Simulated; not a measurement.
A structure of wurtzite CdS, (0001) cell, strained to CdS +3.0% (held in plane at the lattice of CdS strained by +3 %) off equilibrium:

```yaml
crystal:
  lattice:
    - [4.32218, 0.00000, 0.00000]
    - [-2.16109, 3.74312, 0.00000]
    - [0.00000, 0.00000, 6.68565]
  atoms:
    - { symbol: Cd, position: [0.33333, 0.66667, 0.00000] }
    - { symbol: S, position: [0.33333, 0.66667, 0.37600] }
    - { symbol: Cd, position: [0.66667, 0.33333, 0.50000] }
    - { symbol: S, position: [0.66667, 0.33333, 0.87600] }
```

Computed with PBE (plane waves to 420 eV, PAW). No spin–orbit coupling. Its k-point mesh 9×9×5, Fermi–Dirac width 0.01 eV.

Q: What forces act on the atoms (eV/Å, in the order given), and what is the pressure?

A: 
```csv
atom,Fx,Fy,Fz
Cd1,0.000,0.000,-0.323
S2,0.000,0.000,0.323
Cd3,0.000,0.000,-0.323
S4,0.000,0.000,0.323
```

Pressure: -1.61 GPa.
